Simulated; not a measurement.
System: chalcopyrite LiInTe2. Method: PBEsol (plane waves, PAW).

Run with plane-wave cutoff 520 eV, 8×8×8 k mesh, Fermi–Dirac smearing 0.01 eV, scalar-relativistic PAW data made under PBE.

Equation-of-state points:

| V (Å³/atom) | E − E_lowest (meV/atom) | P (GPa) |
|---|---|---|
| 31.096 | 4.50 | 1.157 |
| 31.743 | 1.08 | 0.545 |
| 32.391 | 0.00 | 0.000 |
| 33.039 | 1.00 | -0.487 |
| 33.687 | 3.87 | -0.925 |

Task: Estimate the bulk modulus and its pressure derivative from these points.

Result: V0 = 32.391 Å³/atom, B0 = 25.8 GPa, B′ = 4.6 (fit to the energies at full precision).

Shape and atoms are relaxed at each volume.

Note: the bulk modulus comes from volumes at which shape and atoms were relaxed.

Spin–orbit coupling is not included.

Computed values are for the static lattice.
